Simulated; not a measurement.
We look at the surface energy of the Mo(110) slab, the mean of its two faces. Reaction: 5 Mo (bcc) → cell A.

Cell A: a slab of Mo (bcc, Im-3m) cut along (110), 5 atoms, rhombic cell of 2.74 Å (7.1 Å²), symmetry Cmmm, 8.7 Å thick under 16 Å of vacuum, in-plane vectors held at the crystal's; planes from bottom to top: Mo × 5; all atoms within 0.5 Å of the crystal's sites, so no reconstruction; spin state with PBE: run without spin, k-point mesh 18×18×1.
```xyz
5
Lattice="2.7376 0.0000 0.0000 0.9125 2.5810 0.0000 0.0000 0.0000 24.9410" Properties=species:S:1:pos:R:3 pbc="T T T"
Mo     3.6501     2.5810     8.0976
Mo     1.8251     1.2905    10.2237
Mo     3.6501     2.5810    12.4705
Mo     1.8251     1.2905    14.7173
Mo     3.6501     2.5810    16.8433
```

Reference: Mo (bcc, Im-3m), 1 atom in the cell, a perfect crystal on lattice vectors that match the other cells'; spin state with PBE: run without spin, k-point mesh 18×18×20 on the run's own vectors.

All numbers come from an electronic-structure code, plane waves with PAW, its PAW set soft_1, cutoff 420 eV, 500 eV for r2SCAN. The structures are at rest with PBE, within the held lattices; other levels are single points on them. Neutral cells; Fermi-Dirac smearing of at most 0.10 eV in the solids, energies taken to zero width. The lattices are those relaxed with PBE, so at other levels the solids can be strained, which adds to the spread. A dispersion term (D3(BJ), or D4 for r2SCAN) was computed beside these levels and is taken off wherever the name lacks it. Static lattices, no vibrational contributions. Cells are local rest points, mostly with their start's symmetry. Values are for these cell sizes.

Problem. Predict the value from PBE.

Solution. 2.81 J/m², for 5 Mo (bcc) → cell A.

Problem. How does the value move with the functional?

Solution. 
| Method | value (J/m²) | less PBE |
|---|---|---|
| PBE+D3(BJ) | 3.64 | 0.83 |
| r2SCAN+D4 | 3.26 | 0.45 |

The levels span 0.83 J/m², from PBE (2.81) to PBE+D3(BJ) (3.64).
